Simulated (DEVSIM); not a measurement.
Device: Co/ZrO2/p-Ge capacitor, at 300 K.

| layer (left to right) | material | thickness (nm) | Na (cm⁻³) |
|---|---|---|---|
| 1 | ZrO2 | 2.40 | - |
| 2 | Ge | 1500 | 1.6e17 |

Metal gate on the left, work function 5 eV. Fixed charge at the semiconductor interface 1.3e11 cm⁻² (in units of +e); no interface traps.

Constants are typed, rounded textbook-type inputs, not results; the design itself was drawn at random and stands for no fabricated device. Values at 300 K.

| parameter | ZrO2 | Ge |
|---|---|---|
| gap (eV) | 5.7 | 0.664 |
| affinity (eV) | 2.6 | 4 |
| permittivity | 25 | 16 |
| Nc (cm⁻³) | - | 1.04e19 |
| Nv (cm⁻³) | - | 6e18 |

Model (solved in DEVSIM): 1D Poisson equation in equilibrium, Boltzmann statistics, complete ionisation; no quantum confinement or tunnelling. Metal contacts follow the ideal Schottky-Mott rule: no Fermi-level pinning, no interface dipoles.

Question: Tabulate band edges, carrier densities and field at 0.75 V on the gate.

Answer: Energies count from the Fermi level of the right contact; mesh points crowd at the junctions.

```
x (μm)     Ec (eV)  Ev (eV)  n (cm⁻³)  p (cm⁻³)  field (V/cm)
---------  -------  -------  --------  --------  ------------
0.000        1.650   -4.050     < 1e2     < 1e2         55000
0.0007600    1.654   -4.046     < 1e2     < 1e2         55000
0.001560     1.659   -4.041     < 1e2     < 1e2         55000
0.002320     1.663   -4.037     < 1e2     < 1e2         55000
0.003856     0.278   -0.386    2.2e14    2.0e12         98000
0.006219     0.301   -0.363    9.3e13    4.7e12         94000
0.01071      0.341   -0.323    1.9e13    2.2e13         86000
0.02408      0.440   -0.224    4.3e11    1.0e15         62000
0.04470      0.530   -0.134    1.3e10    3.3e16         27000
0.08676      0.569   -0.095     2.9e9    1.5e17          1300
0.1639       0.570   -0.094     2.7e9    1.6e17           ≈ 0
0.3935       0.570   -0.094     2.7e9    1.6e17           ≈ 0
0.7475       0.570   -0.094     2.7e9    1.6e17           ≈ 0
1.095        0.570   -0.094     2.7e9    1.6e17           ≈ 0
1.334        0.570   -0.094     2.7e9    1.6e17           ≈ 0
1.415        0.570   -0.094     2.7e9    1.6e17           ≈ 0
1.458        0.570   -0.094     2.7e9    1.6e17           ≈ 0
1.480        0.570   -0.094     2.7e9    1.6e17           ≈ 0
1.494        0.570   -0.094     2.7e9    1.6e17           ≈ 0
1.498        0.570   -0.094     2.7e9    1.6e17           ≈ 0
1.501        0.570   -0.094     2.7e9    1.6e17           ≈ 0
1.502        0.570   -0.094     2.7e9    1.6e17           ≈ 0
```
